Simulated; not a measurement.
# A computed series for Ag: response to strain

The reference is Ag in the fcc (Cu type) structure (space group Fm-3m, No. 225; relaxed with 0.1 eV smearing).

```yaml
crystal:
  lattice:
    - [0.00000, 2.02691, 2.02691]
    - [2.02691, 0.00000, 2.02691]
    - [2.02691, 2.02691, 0.00000]
  atoms:
    - { symbol: Ag, position: [0.00000, 0.00000, 0.00000] }
```

Cartesian axes are those of the cell as printed.

Strains are applied to the cell and any free atomic positions relax; under biaxial strain the out-of-plane vector relaxes too.

Method: plane-wave PAW DFT at the PBEsol level (unnamed code 420 eV), no SOC.

Candidates:
(a) biaxial strain +0.83 %, plane normal [111], relaxed out of plane
(b) biaxial strain +2.08 %, plane normal [111], relaxed out of plane
(c) biaxial strain −1.25 %, plane normal [111], relaxed out of plane
(d) biaxial strain +1.25 %, plane normal [111], relaxed out of plane
(e) biaxial strain −0.83 %, plane normal [111], relaxed out of plane

### Question
Order them by out-of-plane strain, highest first.

### Answer
(c) biaxial strain −1.25 %, plane normal [111], relaxed out of plane (+1.06 %), (e) biaxial strain −0.83 %, plane normal [111], relaxed out of plane (+0.70 %), (a) biaxial strain +0.83 %, plane normal [111], relaxed out of plane (-0.70 %), (d) biaxial strain +1.25 %, plane normal [111], relaxed out of plane (-1.06 %), (b) biaxial strain +2.08 %, plane normal [111], relaxed out of plane (-1.78 %)

Stability against distortions was not tested.
